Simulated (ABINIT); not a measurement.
# ABINIT run on SnS2 (P-3m1, 3 atoms in the cell): self-consistent single point

Method: PBE, PAW (JTH v2.0 PBE PAW) (plane waves; ABINIT 10.0.3).

The input file:

```
# SnS2, JTH v2.0 PBE PAW
pp_dirpath "./"
pseudos "Sn.GGA_PBE-JTH.xml, S.GGA_PBE-JTH.xml"
acell 3*1.0
rprim
         6.9656595116   -0.0000001195    0.0000000000
        -3.4828296523    6.0324381509    0.0000000000
         0.0000000000    0.0000000000   11.8084487980
natom 3
ntypat 2
znucl 50 16
typat 1 2 2
xcart
         0.0000000000    0.0000000000    0.0000000000
         0.0000000690    4.0216253941    2.7708525104
         3.4828297903    2.0108126373    9.0375962875
ecut 571 eV
pawecutdg 1143 eV
occopt 3
tsmear 0.05 eV
nband 18
kptopt 1
ngkpt 7 7 4
nshiftk 1
shiftk 0 0 0
nstep 60
toldfe 1.0e-09
prtwf 0
prtden 0
enunit 2
```

Output (repeated stretches shortened):

```
 Symmetries : space group P-3 m 1 (#164); Bravais hP (primitive hexag.)

 -outvars: echo values of preprocessed input variables --------
            acell      1.0000000000E+00  1.0000000000E+00  1.0000000000E+00 Bohr
             ecut      2.09838648E+01 Hartree
           enunit           2
              ixc     -101130
         kptrlatt        7    0    0      0    7    0      0    0    4
          kptrlen      4.72337952E+01
            natom           3
            nband          18
            ngfft          30      30      50
          ngfftdg          45      45      72
             nkpt          28
            nstep          60
             nsym          12
           ntypat           2
           occopt           3
        pawecutdg      4.20044789E+01 Hartree
            rprim      6.9656595116E+00 -1.1950000000E-07  0.0000000000E+00
                      -3.4828296523E+00  6.0324381509E+00  0.0000000000E+00
                       0.0000000000E+00  0.0000000000E+00  1.1808448798E+01
          spgroup         164
           toldfe      1.00000000E-09 Hartree
           tsmear      1.83746627E-03 Hartree
            typat      1  2  2
           useylm           1
             xred      0.0000000000E+00  0.0000000000E+00  0.0000000000E+00
                       3.3333333333E-01  6.6666666667E-01  2.3465000000E-01
                       6.6666666667E-01  3.3333333333E-01  7.6535000000E-01
            znucl       50.00000   16.00000

== DATASET  1 ==================================================================

 Real(R)+Recip(G) space primitive vectors, cartesian coordinates (Bohr,Bohr^-1):
 R(1)=  6.9656595 -0.0000001  0.0000000  G(1)=  0.1435614  0.0828852  0.0000000
 R(2)= -3.4828297  6.0324382  0.0000000  G(2)=  0.0000000  0.1657705  0.0000000
 R(3)=  0.0000000  0.0000000 11.8084488  G(3)=  0.0000000  0.0000000  0.0846851
 Unit cell volume ucvol=  4.9618995E+02 bohr^3
 Angles (23,13,12)=  9.00000000E+01  9.00000000E+01  1.20000000E+02 degrees

 Coarse grid specifications (used for wave-functions):

 getcut: wavevector=  0.0000  0.0000  0.0000  ngfft=  30  30  50
         ecut(hartree)=     20.984   => boxcut(ratio)=   2.05338

 Fine grid specifications (used for densities):

 getcut: wavevector=  0.0000  0.0000  0.0000  ngfft=  45  45  72
         ecut(hartree)=     42.004   => boxcut(ratio)=   2.08991

   8.36965218E+02                                ecore*ucvol(ha*bohr**3)

_setup2: Arith. and geom. avg. npw (full set) are    2278.168    2278.158

--- !BeginCycle
solver: {iscf: 17, nstep: 60, nline: 4, wfoptalg: 10, }
tolerances: {toldfe: 1.00E-09, }
...

     iter   Etot(hartree)      deltaE(h)  residm     nres2
 ETOT  1  -90.331683709333    -9.033E+01 1.427E-01 4.444E+00
 ETOT  2  -90.402949530278    -7.127E-02 1.342E-02 1.006E+00
 ETOT  3  -90.402375907873     5.736E-04 3.944E-03 7.559E-02
 ETOT  4  -90.402473113531    -9.721E-05 1.236E-03 5.334E-03
 ETOT  5  -90.402502530075    -2.942E-05 3.729E-04 1.761E-04
 ETOT  6  -90.402505066886    -2.537E-06 1.913E-04 5.052E-05
 ETOT  7  -90.402506255090    -1.188E-06 8.770E-05 3.565E-06
 ETOT  8  -90.402506316917    -6.183E-08 4.644E-05 1.003E-06
 ETOT  9  -90.402506337328    -2.041E-08 3.357E-05 1.727E-07
 ETOT 10  -90.402506339436    -2.108E-09 4.828E-05 3.391E-08
 ETOT 11  -90.402506339855    -4.184E-10 3.537E-05 4.231E-09
 ETOT 12  -90.402506339952    -9.780E-11 4.884E-05 1.769E-10

 At SCF step   12, etot is converged :
  for the second time, diff in etot=  9.780E-11 < toldfe=  1.000E-09

 Cartesian components of stress tensor (hartree/bohr^3)
  sigma(1 1)= -4.59485619E-05  sigma(3 2)=  0.00000000E+00
  sigma(2 2)= -4.59485619E-05  sigma(3 1)=  0.00000000E+00
  sigma(3 3)= -5.41210902E-05  sigma(2 1)= -5.53917810E-15

 ----iterations are completed or convergence reached----

 reduced coordinates (array xred) for    3 atoms
       0.000000000000      0.000000000000      0.000000000000
       0.333333333333      0.666666666667      0.234650000000
       0.666666666667      0.333333333333      0.765350000000
 cartesian forces (eV/Angstrom) at end:
    1      0.00000000000000     0.00000000000000    -0.00000000000000
    2     -0.00000000000000     0.00000000000000     0.14876934157922
    3      0.00000000000000    -0.00000000000000    -0.14876934157922
 frms,max,avg= 7.0130540E-02 1.4876934E-01   0.000E+00  0.000E+00  0.000E+00 e/A
 length scales=  1.000000000000  1.000000000000  1.000000000000 bohr
              =  0.529177208590  0.529177208590  0.529177208590 angstroms
 Fermi (or HOMO) energy (hartree) =   0.15754   Average Vxc (hartree)=  -0.33929
 Eigenvalues (hartree) for nkpt=  28  k points:
 kpt#   1, nband= 18, wtk=  0.00510, kpt=  0.0000  0.0000  0.0000 (reduced coord)
  -0.63636   -0.63636   -0.63529   -0.63428   -0.63428   -0.36692   -0.29770   -0.06231
   0.10807    0.10807    0.12054    0.12054    0.12416    0.20015    0.26482    0.32727
   0.32727    0.44386
      occupation numbers for kpt#   1
   2.00000    2.00000    2.00000    2.00000    2.00000    2.00000    2.00000    2.00000
   2.00000    2.00000    2.00000    2.00000    2.00000    0.00000    0.00000    0.00000
   0.00000    0.00000
 prteigrs : prtvol=0 or 1, do not print more k-points.

 Fermi (or HOMO) energy (eV) =   4.28682   Average Vxc (eV)=  -9.23259
 Eigenvalues (   eV  ) for nkpt=  28  k points:
 kpt#   1, nband= 18, wtk=  0.00510, kpt=  0.0000  0.0000  0.0000 (reduced coord)
 -17.31625  -17.31625  -17.28706  -17.25953  -17.25953   -9.98434   -8.10084   -1.69561
   2.94086    2.94086    3.27999    3.27999    3.37862    5.44646    7.20608    8.90536
   8.90536   12.07796
 prteigrs : prtvol=0 or 1, do not print more k-points.

--- !EnergyTerms
comment             : Components of total free energy in Hartree
kinetic             :  2.06511296257411E+01
hartree             :  3.91506446522656E+01
xc                  : -1.42062291294767E+01
Ewald energy        : -5.43697373975719E+01
psp_core            :  1.68678388692608E+00
local_psp           : -1.03147143273231E+02
spherical_terms     :  1.98320481167866E+01
internal            : -9.04025035185598E+01
'-kT*entropy'       : -9.81548669999188E-10
total_energy        : -9.04025035195414E+01
total_energy_eV     : -2.45997722517524E+03
...

-Cartesian components of stress tensor (GPa)         [Pressure=  1.4320E+00 GPa]
- sigma(1 1)= -1.35185314E+00  sigma(3 2)=  0.00000000E+00
- sigma(2 2)= -1.35185314E+00  sigma(3 1)=  0.00000000E+00
- sigma(3 3)= -1.59229718E+00  sigma(2 1)= -1.62968219E-10

 Calculation completed.
```

The run converged in 12 iterations.

The starting cell comes from a database of computed structures (which also holds hypothetical and non-ambient phases and stackings), without a prior relaxation at this level. Its lattice was rescaled by a random factor within 2.5 % of one.

These are the values that this program gave, and no reference: the one-centre exchange-correlation terms come from a truncated expansion.
